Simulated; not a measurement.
Mo2C (Pbcn, No. 60) was calculated with PBEsol (plane waves, PAW).

Settings: plane-wave cutoff 520 eV, 12×10×12 k mesh (along the axes of the cell as run), Fermi–Dirac smearing of the program's default width, no spin polarisation, scalar-relativistic PAW data made under PBE.

Computed at the level's own relaxed cell.

Elastic tensor (GPa, Voigt notation, ions relaxed):

```
  483.3   234.8   240.2     0.0     0.0     0.0
  234.8   521.6   181.9     0.0     0.0     0.0
  240.2   181.9   520.5     0.0     0.0     0.0
    0.0     0.0     0.0   155.7     0.0     0.0
    0.0     0.0     0.0     0.0   179.4     0.0
    0.0     0.0     0.0     0.0     0.0   196.4
```

### Question
Work out the Voigt, Reuss and Hill averages of the bulk and shear moduli, Young's modulus and Poisson's ratio from the printed constants.

### Answer
K_V = [C11 + C22 + C33 + 2(C12 + C13 + C23)]/9 = [1525.4 + 2 × 656.9]/9 = 315.5 GPa. G_V = [1525.4 − 656.9 + 3 × 531.5]/15 = 164.2 GPa. From the compliances S = C⁻¹, K_R = 315.4 and G_R = 159.6 GPa. Hill means: K = 315.4, G = 161.9 GPa. E = 9KG/(3K + G) = 415 GPa, ν = (3K − 2G)/(6K + 2G) = 0.28, K/G = 1.95.
